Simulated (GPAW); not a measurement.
**Input and output of a self-consistent single point for Te₂Mo (P6_3/mmc, 6 atoms in the cell) (GPAW)**

Method of the run: PBE, GPAW PAW datasets PBE (gpaw-data 1.0.1) (plane waves; GPAW).

The input file:

```python
from ase import Atoms
from ase.units import GPa
from gpaw import GPAW, PW, FermiDirac

atoms = Atoms(['Te', 'Te', 'Te', 'Te', 'Mo', 'Mo'],
              cell=[[3.501112, 0.000000, 0.000000],
                    [-1.750556, 3.032051, 0.000000],
                    [0.000000, 0.000000, 14.382655]],
              scaled_positions=[[0.333333, 0.666667, 0.627820],
                                [0.666667, 0.333333, 0.372180],
                                [0.666667, 0.333333, 0.127820],
                                [0.333333, 0.666667, 0.872180],
                                [0.333333, 0.666667, 0.250000],
                                [0.666667, 0.333333, 0.750000]],
              pbc=True)

calc = GPAW(mode=PW(550),
            xc='PBE',
            kpts={'size': (6, 6, 2), 'gamma': True},
            occupations=FermiDirac(0.0),
            nbands=-4,
            convergence={'density': 1e-05, 'bands': -2},
            symmetry={'symmorphic': False, 'tolerance': 0.0005},
            maxiter=100,
            txt='-')

atoms.calc = calc

energy = atoms.get_potential_energy()
print('Energy (eV):', round(energy, 6))
forces = atoms.get_forces()
print('Forces (eV/Ang):')
print(forces.round(5))
stress = atoms.get_stress()
print('Stress (GPa, Voigt):', (stress / GPa).round(4))
```

Output, abridged:

```
Input parameters:
  convergence: {bands: -2,
                density: 1e-05}
  kpts: {gamma: True,
         size: (6, 6, 2)}
  maxiter: 100
  mode: {ecut: 550.0,
         name: pw}
  nbands: -4
  occupations: {fixmagmom: False,
                name: fermi-dirac,
                width: 0.0}
  symmetry: {symmorphic: False,
             tolerance: 0.0005}
  xc: PBE

species:
  Te:
    name: Tellurium
    Z: 52.0
    valence: 6
    core: 46
    charge: 0.0
    file: Te.PBE.gz

    # Using partial waves for Te as LCAO basis

  Mo:
    name: Molybdenum
    Z: 42.0
    valence: 14
    core: 28
    charge: 0.0
    file: Mo.PBE.gz

    # Using partial waves for Mo as LCAO basis

Reference energy: -959430.878998  # eV

Spin-paired calculation

Convergence criteria:
 Maximum [total energy] change in last 3 cyles: 0.0005 eV / valence electron
 Maximum integral of absolute [dens]ity change: 1e-05 electrons / valence electron
 Maximum integral of absolute [eigenst]ate change: 4e-08 eV^2 / valence electron
 Maximum number of scf [iter]ations: 100

Symmetries present (total): 24
Symmetries with fractional translations: 12
72 k-points: 6 x 6 x 2 Monkhorst-Pack grid + [1/12,1/12,1/4]
14 k-points in the irreducible part of the Brillouin zone
       k-points in crystal coordinates                weights
   0:     0.00000000    0.00000000    0.00000000          1/72
   1:     0.00000000    0.00000000    0.50000000          1/72
   2:     0.16666667    0.00000000    0.00000000          6/72
   [... 7 lines left out ...]
          ...
  13:     0.50000000    0.50000000    0.50000000          3/72

Wave functions: Plane wave expansion
  Cutoff energy: 550.000 eV
  Number of coefficients (min, max): 4443, 4508
  Pulay-stress correction: 0.000000 eV/Ang^3 (de/decut=0.000000)

Occupation numbers: # Zero width

Eigensolver

Densities:
  Coarse grid: 20*20*80 grid
  Fine grid: 40*40*160 grid
  Total Charge: 0.000000

Density mixing:
  Method: separate
  Backend: pulay
  Linear mixing parameter: 0.05
  old densities: 5
  Damping of long wavelength oscillations: 50

Hamiltonian:
  XC and Coulomb potentials evaluated on a 40*40*160 grid
  External potential:
    NoExternalPotential

XC parameters: PBE with 2 nearest neighbor stencil

Number of atoms: 6
Number of atomic orbitals: 42
Number of bands in calculation: 30
Number of valence electrons: 52
Bands to converge: 28

Density initialized from atomic densities
  30 bands from LCAO basis set

Atomic positions and initial magnetic moments

Positions:
   0 Te    -0.000002    2.021368    9.029718    ( 0.0000,  0.0000,  0.0000)
   1 Te     1.750558    1.010683    5.352937    ( 0.0000,  0.0000,  0.0000)
   2 Te     1.750558    1.010683    1.838391    ( 0.0000,  0.0000,  0.0000)
   3 Te    -0.000002    2.021368   12.544264    ( 0.0000,  0.0000,  0.0000)
   4 Mo    -0.000002    2.021368    3.595664    ( 0.0000,  0.0000,  0.0000)
   5 Mo     1.750558    1.010683   10.786991    ( 0.0000,  0.0000,  0.0000)

Unit cell:
           periodic     x           y           z      points  spacing
  1. axis:    yes    3.501112    0.000000    0.000000    20     0.1516
  2. axis:    yes   -1.750556    3.032051    0.000000    20     0.1516
  3. axis:    yes    0.000000    0.000000   14.382655    80     0.1798

  Lengths:   3.501112   3.501111  14.382655
  Angles:   90.000000  90.000000 120.000008

Effective grid spacing dv^(1/3) = 0.1683

     iter     time        total  log10-change:
                         energy   eigst   dens
iter:   1 --:--:--   -38.094306   +0.46
iter:   2 --:--:--   -37.909890   -0.53  -1.19
iter:   3 --:--:--   -37.349956   -1.04  -1.20
iter:   4 --:--:--   -37.010377   -0.95  -1.27
iter:   5 --:--:--   -37.116346   -1.22  -1.47
iter:   6 --:--:--   -37.109139   -1.17  -1.64
iter:   7 --:--:--   -36.943824   -1.85  -1.78
iter:   8 --:--:--   -36.900172   -2.12  -2.07
iter:   9 --:--:--   -36.906276   -2.94  -2.53
iter:  10 --:--:--   -36.901078c  -2.81  -2.51
iter:  11 --:--:--   -36.900814c  -3.67  -3.05
iter:  12 --:--:--   -36.901070c  -4.05  -3.20
iter:  13 --:--:--   -36.901120c  -3.75  -3.08
iter:  14 --:--:--   -36.900630c  -4.13  -3.05
iter:  15 --:--:--   -36.900613c  -5.04  -3.64
   [... 13 lines left out ...]
iter:  29 --:--:--   -36.900599c  -5.98  -4.39
iter:  30 --:--:--   -36.900600c  -6.19  -4.63
iter:  31 --:--:--   -36.900599c  -6.55  -4.40
iter:  32 --:--:--   -36.900599c  -6.52  -4.72
iter:  33 --:--:--   -36.900599c  -6.61  -4.99
iter:  34 --:--:--   -36.900599c  -6.68  -5.02c
iter:  35 --:--:--   -36.900599c  -6.74  -5.08c
iter:  36 --:--:--   -36.900599c  -6.72  -5.22c
iter:  37 --:--:--   -36.900599c  -6.79  -5.05c
iter:  38 --:--:--   -36.900599c  -6.81  -5.37c
iter:  39 --:--:--   -36.900599c  -6.87  -5.23c
   [... 4 lines left out ...]
iter:  44 --:--:--   -36.900599c  -7.13  -6.28c
iter:  45 --:--:--   -36.900599c  -7.24  -6.06c
iter:  46 --:--:--   -36.900599c  -7.26  -6.31c
iter:  47 --:--:--   -36.900599c  -7.31  -6.16c
iter:  48 --:--:--   -36.900599c  -7.34  -6.43c
iter:  49 --:--:--   -36.900599c  -7.44c -6.14c

Converged after 49 iterations.

Dipole moment: (0.000000, 0.000000, -0.000000) |e|*Ang

Energy contributions relative to reference atoms: (reference = -959430.878998)

Kinetic:        +34.318730
Potential:      -38.529296
External:        +0.000000
XC:             -32.494700
Entropy (-ST):   +0.000000
Local:           -0.195333
SIC:             +0.000000
--------------------------
Free energy:    -36.900599
Extrapolated:   -36.900599

Showing only first 2 kpts
 Kpt  Band  Eigenvalues  Occupancy
  0    24      7.24981    2.00000
  0    25      7.80517    2.00000
  0    26     10.91809    0.00000
  0    27     10.91813    0.00000

  1    24      7.67339    2.00000
  1    25      7.67339    2.00000
  1    26     10.94643    0.00000
  1    27     10.94643    0.00000

Fermi level: 8.28654

Gap: 0.963 eV
Transition (v -> c):
  (s=0, k=0, n=25, [0.00, 0.00, 0.00]) -> (s=0, k=8, n=26, [0.33, 0.33, 0.00])
Direct/indirect transitions are different
Direct gap: 1.039 eV
Transition at: (s=0, k=8, n=25, [0.33, 0.33, 0.00])
Energy (eV): -36.900599

Forces in eV/Ang:
  0 Te    0.00000   -0.00000   -0.93841
  1 Te    0.00000    0.00000    0.93841
  2 Te    0.00000    0.00000   -0.93841
  3 Te    0.00000   -0.00000    0.93841
  4 Mo    0.00000   -0.00000   -0.00000
  5 Mo    0.00000    0.00000    0.00000

Stress tensor:
    -0.029874    -0.000000     0.000000
    -0.000000    -0.029874     0.000000
     0.000000     0.000000    -0.047012
Stress (GPa, Voigt): [-4.7863 -4.7863 -7.5322  0.      0.     -0.    ]
```

The run converged in 49 iterations. GPAW prints stress with tension positive.

The starting cell comes from a database of computed structures (which also holds hypothetical and non-ambient phases and stackings), without a prior relaxation at this level. Its lattice was rescaled by a random factor within 2.5 % of one. Spin-orbit coupling is off. With a pressure of about 6 GPa the cell is away from its equilibrium volume at this level.

Cost on one core of a shared machine: roughly 80 s.
